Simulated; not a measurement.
**Cu3Au with two functionals, isotropic strain −2.72 %**

Start from Cu3Au in the Cu3Au type structure (space group Pm-3m, No. 221; a = 3.781 Å; relaxed with 0.1 eV smearing).

(Cell as relaxed with PBE.)

Levels (PAW): PBE (420 eV, scalar-relativistic without spin-orbit coupling); r2SCAN (500 eV, no spin-orbit coupling).

Each level relaxes its own structure.

```csv
base,PBE,r2SCAN
volume per atom,13.51 Å³,13.02 Å³
lattice parameter a,3.781 Å,3.735 Å
band gap,zero,zero
```

Modification: the cell is scaled by 0.9728 in all directions, atoms relaxed at fixed cell.

| quantity | PBE | r2SCAN |
|---|---|---|
| energy relative to the base (free energy F) | +45 meV/atom | [?] |
| pressure | 14.6 GPa | [?] |
| band gap | zero | [?] |

Q: Predict the r2SCAN column.

A: 
- energy relative to the base (free energy F), r2SCAN: +49 meV/atom
- pressure, r2SCAN: 16.6 GPa
- band gap, r2SCAN: zero

PBE's energy relative to the base lies 4.2 meV/atom below r2SCAN's; PBE's pressure lies 2.0 GPa below r2SCAN's; the two agree on the band gap. Neither level is exact; r2SCAN is the comparison here, not a measurement.

No phonon test of stability was made. The final runs are not spin-polarised.
